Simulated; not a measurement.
# Dissolving oxides in polar orthorhombic HfO2

Cells of 16 cation and 32 anion sites of polar orthorhombic HfO2, started on the undoped lattice; atoms and cell relaxed at PBE, the atoms first with the CHGNet potential, static lattice at 0 K. Guests replace Hf, one with an O vacancy next to it. These are ordered model cells; other placings weren't searched. A relaxation keeps the symmetry of its start, so cells that end above P1 had no distortion open that lowers it, and may be saddles; none was kicked. Hf that leaves is counted as monoclinic HfO2.

Plane-wave PAW runs of the program, PBE at 420 eV, without spin–orbit coupling or a Hubbard term. No spin polarisation.

```tsv
cell	atoms gained or lost	volume at the end (Å³)	total energy (eV)	energy per guest cation (eV)
unchanged	–	547.6	-269785.594	–
with one Ba and one O vacancy	+1 Ba, −1 Hf, −1 O	565.6	-259442.052	+1.41
with one Ca and one O vacancy	+1 Ca, −1 Hf, −1 O	556.9	-255310.555	+1.08
with one Mg and one O vacancy	−1 Hf, +1 Mg, −1 O	549.5	-255416.446	?
with one Sr and one O vacancy	−1 Hf, −1 O, +1 Sr	560.6	-257037.476	+1.07
with one Zn and one O vacancy	−1 Hf, −1 O, +1 Zn	551.9	-256808.813	+1.95
```

References, each relaxed at the same level, as energy of the whole oxide per cation: Ba from rock-salt BaO, -6519.546 eV; Ca from rock-salt CaO, -2387.723 eV; Hf from monoclinic HfO2, -16861.680 eV; Mg from rock-salt MgO, -2494.139 eV; Sr from rock-salt SrO, -4114.629 eV; Zn from wurtzite ZnO, -3886.847 eV.

**Question.** Work out the missing value, for «with one Mg and one O vacancy», and say where it stands among the rows.

**Answer.** [-255416.446 − (-269785.594) + 1 × (-16861.680) − 1 × (-2494.139)] / 1 = +1.61 eV, number 4 of 5 from the lowest. A positive value means that the change costs energy against the references at 0 K, at PBE.
